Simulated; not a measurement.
Given:

```
CELL_PARAMETERS angstrom
      3.75926     0.00000     0.00000
      0.00000     5.48585     2.10697
      0.00000    -5.48585     2.10697
ATOMIC_POSITIONS crystal
  Ge 0.25000 0.88268 0.61769
  S  0.75000 0.51177 0.20979
  S  0.25000 0.20979 0.51177
  Ge 0.75000 0.61769 0.88268
```

No spin polarisation.

The values are results of PBE-D3(BJ)/PAW, spin-orbit coupling left out, not measurements. Settings: 9×8×8 k-points, 0.05 eV Fermi–Dirac smearing.

### Question
What is the computed gap character (in this cell's own zone, which can be folded)?

### Answer
Indirect, Y–F₀ (88 % along) → Y.

### Question
What is the computed band gap?

### Answer
0.57 eV.

Whether these cells are dynamically stable was not tested. The cell was made from GeS in the GeS type structure (space group Pnma, No. 62; layered, stacked along its long a axis; in the cell above the layers stack along Cartesian y) by this change: the layers are restacked (one layer a cell, next layer shifted by [0, 1/2], start Ama2; a/√3 is a third of the long diagonal of a hexagonal layer's cell, and shifts in brackets are in units of the in-plane vectors) and relaxed. The D3 term's C6 switches between coordination references near this geometry, which can add small steps to energies.
